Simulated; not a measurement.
A self-consistent single point of AlN (P6_3mc, 4 atoms in the cell) with the unnamed code.

Level of theory: HSE06, default PAW files made with PBE (plane waves; the unnamed code).

```xyz
4
Lattice="3.1436 0.0000 0.0000 -1.5718 2.7224 0.0000 0.0000 0.0000 5.0410" Properties=species:S:1:pos:R:3 pbc="T T T"
Al     1.5718     0.9075     2.5169
Al     0.0000     1.8150     5.0375
N      1.5718     0.9075     4.4397
N      0.0000     1.8150     1.9192
```

Reference input (self-consistent single point, DFT, HSE06, plane waves, default PAW files made with PBE): basis.ecutwfc = 420 eV; kpoints.mp_grid.grid = 10 10 5; hamiltonian.xc = hse06; hamiltonian.pseudopotentials = {kind: paw} (the program's default PAW files); scf.occupations.method = gaussian; scf.occupations.width = 0.01 eV. This run's input differs from it in these lines:

Unnamed-code input:
```diff
@@ -11,3 +11,3 @@
 basis:
-  ecutwfc: 420.0
+  ecutwfc: 485.0
 kpoints:
```

The program printed (abridged):

```
   [... inner SCF lines left out ...]
SCF 1 stopped early in 2 iterations: F = -1848.505367 eV  dr2 = 3.17e-5
Functional: x = pbe(κ = 0.804, μ = 0.2195149727645171) + 0.25 (exact − pbe) at short range (hse, ω = 0.20786987370883472 Å⁻¹), c = pbe(β = 0.06672455060314922); HSE06 as pw.x's `hse` composes it (authors' and Libxc's form: `xc: wpbeh`)
Exchange kernel: α = 0.2500, screened, ω = 0.2079 Å⁻¹, Wigner–Seitz truncation, v(0) = 1046.9069 eV·Å³, q-mesh 10×10×5, nearest image of the exchange supercell L = 25.21 Å, pair-density grid 20×20×30, without the augmentation charges, whose exchange [...]
SCF 2 stopped early in 7 iterations: F = -1849.390541 eV  dr2 = 2.11e-7
hybrid outer 1: dexx = +5.875e-3 eV, tail = 5.76e-6 eV
Exchange kernel: α = 0.2500, screened, ω = 0.2079 Å⁻¹, Wigner–Seitz truncation, v(0) = 1046.9069 eV·Å³, q-mesh 10×10×5, nearest image of the exchange supercell L = 25.21 Å, pair-density grid 20×20×30, without the augmentation charges, whose exchange [...]
SCF 3 converged in 3 iterations: F = -1849.390550 eV  dr2 = 1.30e-9
hybrid outer 2: dexx = +4.802e-8 eV, tail = 4.37e-9 eV, Δε = 8.49e-4 eV (about 2.57e-5 eV left of the loop's levels), ΔF = 9.99e-5 eV/Å (tail 1.12e-4)
solve of the band table under the exchange operator …
hybrid SCF converged: 2 outer / 10 inner (+2 warm-up), last move |dexx| = 4.80e-8 eV, tail = 4.37e-9 eV
Stability not checked (fock_operator)
Free energy (F): -1849.390550 eV
Frozen-core exchange: fock
Internal energy: -1849.390550 eV  (E = F + TS)
E sigma→0 (E₀):  -1849.390550 eV
Fermi energy:    8.530676 eV
--- Forces (eV/Å), atoms counted from 1 ---
   [... lines left out ...]
  atom   4  N      0.00000000    -0.00000000    -0.00076249
--- Stress (GPa, compression-positive) ---
       -7.737811       0.000000       0.000000
        0.000000      -7.737811       0.000000
        0.000000       0.000000      -7.672478
  P = ⅓ Tr σ = -7.7160 GPa (-77.160 kbar)
  The stress holds the Pulay correction. Without it, at fixed plane waves, as pw.x and ABINIT print it: P = -7.7254 GPa
```

The run converged, with 12 iterations in all over 3 SCF loops. Against the reference run the free energy falls by 1.7 meV/atom, the pressure moves little (-7.71 to -7.72 GPa) and the gap on the mesh hardly changes (5.258 to 5.259 eV).

The starting cell comes from a database of computed structures (which also holds hypothetical and non-ambient phases and stackings), without a prior relaxation at this level. Its lattice was rescaled by a random factor within 2.5 % of one. The unnamed code's pressure includes its estimate of the finite-basis (Pulay) stress.

Cost on one core of a shared machine: roughly 3 min.
